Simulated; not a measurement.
A self-consistent single point of a (111) slab of CaF2 (cut from a parent of space group no. 225; 9 atoms in the cell) with the unnamed code

Method: PBE (plane waves, PAW; the unnamed code).

Input:

Unnamed-code input:
```yaml
crystal:
  lattice:
    - [3.88010700, 0.00000000, 0.00000000]
    - [1.94005400, 3.36027100, 0.00000000]
    - [0.00000000, 0.00000000, 21.92019200]
  atoms:
    - { symbol: Ca, position: [0.00000000, 0.00000000, 0.35547100] }
    - { symbol: Ca, position: [0.33333300, 0.33333300, 0.50000000] }
    - { symbol: Ca, position: [0.66666700, 0.66666700, 0.64452900] }
    - { symbol: F, position: [0.66666700, 0.66666700, 0.31934000] }
    - { symbol: F, position: [0.33333300, 0.33333300, 0.39160200] }
    - { symbol: F, position: [0.00000000, 0.00000000, 0.46386900] }
    - { symbol: F, position: [0.66666700, 0.66666700, 0.53613100] }
    - { symbol: F, position: [0.33333300, 0.33333300, 0.60839300] }
    - { symbol: F, position: [0.00000000, 0.00000000, 0.68066000] }
basis:
  ecutwfc: 420.0
kpoints:
  mp_grid: { grid: [7, 7, 1] }
hamiltonian:
  xc: pbe
  pseudopotentials: { kind: paw }
scf:
  occupations: { method: fermi_dirac, width: 0.02 }
output:
  forces: true
  eigenvalues: true
  stress: true
```

Output, abridged:

```
WARN the atoms were moved onto the symmetric positions of the space group found under crystal.symmetry.tolerance 1.0e-5 (fractional …
WARN dft: RAYON_NUM_THREADS=1 ignored (pool sized by the plan → 1); use --threads N
Pseudopotentials: kind: paw
Pseudopotential: Ca, paw, valence charge 10
Pseudopotential: F, paw, valence charge 7
Crystal: 9 atoms, lattice volume = 285.800 Å³
Basis set: ecut = 420 eV, 5665 PW (Γ), exchange–correlation on 54×54×300 points (8 copies of the dense FFT grid, shifted against one another)
Bands: 45, of which v1, the nominal top of the filled ones, is band 36 counted from 1 (35 counted from 0)
Symmetry: 12 space group operations
Space group: P-3m1 (ITA 164), of the structure as read, at distance tolerance 6.6e-5 Å
k-points: 8 of 49
Initial density: superposition of atomic densities (neutral atoms: chi_scale 0, normalization atom), corrected by the library's trained network
Initial wavefunctions: pseudopotential atomic-orbital guess
Eigensolver: davidson
Functional: x = pbe(κ = 0.804, μ = 0.2195149727645171), c = pbe(β = 0.06672455060314922)
SCF iter   1: F=—  HF=-10318.836640 eV  |F-HF|=—  |Δ(HF+E_count)|=         —  Δρ=7.88e-4  dr2=2.23e-3  ethr=1.77e-3  ⟨swp⟩=13.6  Hψ=2142  notcnv=0  defer=2
all-band conjugate gradients solve this SCF's bands
preconditioner: auto → Resta (q_TF=auto, 2.168 Å⁻¹)
SCF iter   2: F=—  HF=-10318.839660 eV  |F-HF|=—  |Δ(HF+E_count)|=   3.02e-3  Δρ=5.98e-4  dr2=8.26e-4  ethr=3.09e-6  ⟨swp⟩=3.5  Hψ=902  notcnv=0  defer=35
SCF iter   3: F=—  HF=-10318.839674 eV  |F-HF|=—  |Δ(HF+E_count)|=   1.39e-5  Δρ=1.71e-4  dr2=1.17e-4  ethr=1.15e-6  ⟨swp⟩=2.0  Hψ=590  notcnv=0  defer=35
SCF iter   4: F=—  HF=-10318.839760 eV  |F-HF|=—  |Δ(HF+E_count)|=   8.57e-5  Δρ=8.93e-5  dr2=2.61e-5  ethr=1.62e-7  ⟨swp⟩=2.0  Hψ=485  notcnv=0  defer=35
SCF iter   5: F=—  HF=-10318.840061 eV  |F-HF|=—  |Δ(HF+E_count)|=   3.01e-4  Δρ=4.94e-5  dr2=5.11e-6  ethr=3.63e-8  ⟨swp⟩=2.0  Hψ=630  notcnv=0  defer=35
SCF iter   6: F=—  HF=-10318.840064 eV  |F-HF|=—  |Δ(HF+E_count)|=   2.32e-6  Δρ=1.41e-5  dr2=4.02e-7  ethr=7.10e-9  ⟨swp⟩=2.2  Hψ=484  notcnv=0  defer=35
SCF iter   7: F=-10318.840064 eV  HF=-10318.840064 eV  |F-HF|=3.38e-9  |Δ(HF+E_count)|=   4.96e-8  Δρ=2.36e-6  dr2=1.17e-8  ethr=1.39e-10  ⟨swp⟩=15.0  Hψ=1883  notcnv=0
SCF 1 converged in 7 iterations: F = -10318.840064 eV  dr2 = 1.17e-8
SCF converged after 7 iterations
Free energy (F): -10318.840064 eV
Harris-Foulkes:  -10318.840064 eV  (|F-HF|=3.38e-9)
Internal energy: -10318.840064 eV  (E = F + TS)
E sigma→0 (E₀):  -10318.840064 eV
Fermi energy:    0.228316 eV
--- Per-component energies (eV) ---
  E_band       = -1020.699455
  E_kinetic    = 2076.757441
  E_local      = -49113.844518  (includes V_loc(G=0)·N_el)
  E_nonlocal   = 629.799168
  E_hartree    = 23555.008149
  E_xc         = -895.625070
  E_vxc        = -1133.698864  (∫ρ·V_xc dr)
  E_paw        = -3778.022066  (= ΣΔE_a)
  E_vpaw       = -589.734245  (= ΣTr[D̂ρ^β])
  E_aug_tail   = 0.012289  (compensation charges beyond the density's cutoff)
  E_ewald      = 17207.074542
  E_smearing   = -0.000000  (= −TS)
  E_closure    = -0.000000  (closes the sum)
  Σ components = -10318.840064   (vs F -10318.840064, Δ=0.00e0)
--- Forces (eV/Å), atoms counted from 1 ---
  atom   1  Ca    -0.00000000    -0.00000000     0.06270487
  atom   2  Ca     0.00000000     0.00000000     0.00000000
  atom   3  Ca     0.00000000     0.00000000    -0.06270487
  atom   4  F      0.00000000     0.00000000    -0.11336035
  atom   5  F     -0.00000000    -0.00000000     0.05290866
  atom   6  F      0.00000000     0.00000000    -0.06869135
  atom   7  F      0.00000000    -0.00000000     0.06869135
  atom   8  F      0.00000000     0.00000000    -0.05290866
  atom   9  F      0.00000000    -0.00000000     0.11336035
  max |Σ_I F_I| component: 4.16e-17 eV/Å
--- Stress (GPa, compression-positive) ---
       -1.106464       0.000000      -0.000000
        0.000000      -1.106464      -0.000000
        0.000000      -0.000000       0.199602
  P = ⅓ Tr σ = -0.6711 GPa (-6.711 kbar)
  The stress holds the Pulay correction. Without it, at fixed plane waves, as pw.x and ABINIT print it: P = -0.9171 GPa
--- Band table (eV; the first three rows and the last of 8) ---
  k-point 0: bands = ["-39.4649", "-39.4644", "-39.2564", "-23.1591", "-23.1233", "-22.6229", "-22.4688", "-22.1380", "-22.1099", "-20.3894", "-20.3894", "-20.3883", "-20.3883", "-20.3293", "-20.2374", "-20.2302", "-20.2302", "-19.8771", "-5.1084", [...]
  k-point 1: bands = ["-39.4612", "-39.4608", "-39.2526", "-23.1614", "-23.1450", "-22.7074", "-22.5372", "-22.1639", "-22.1333", "-20.3985", "-20.3971", "-20.3880", "-20.3295", "-20.2632", "-20.2468", "-20.2391", "-20.1131", "-19.9027", "-5.0758", [...]
  k-point 2: bands = ["-39.4528", "-39.4526", "-39.2442", "-23.2387", "-23.1206", "-22.8775", "-22.6647", "-22.2049", "-22.1929", "-20.4271", "-20.4193", "-20.4188", "-20.4168", "-20.2591", "-20.1465", "-20.0285", "-19.9678", "-19.8372", "-5.2756", [...]
  k-point 7: bands = ["-39.4434", "-39.4434", "-39.2347", "-23.1476", "-23.0808", "-22.9471", "-22.9332", "-22.4092", "-22.4049", "-20.5015", "-20.4911", "-20.3516", "-20.1886", "-20.0791", "-20.0360", "-19.9934", "-19.8771", "-19.8729", "-5.2910", [...]
```

The run converged in 7 iterations.

The starting cell has typed, rounded lattice constants, without a prior relaxation at this level. The slab is cut from that crystal, and its faces are unrelaxed. Its lattice was rescaled by up to half a per cent. Spin polarisation is off, though cut faces can carry moments; a gap of a slab can lie between surface states.
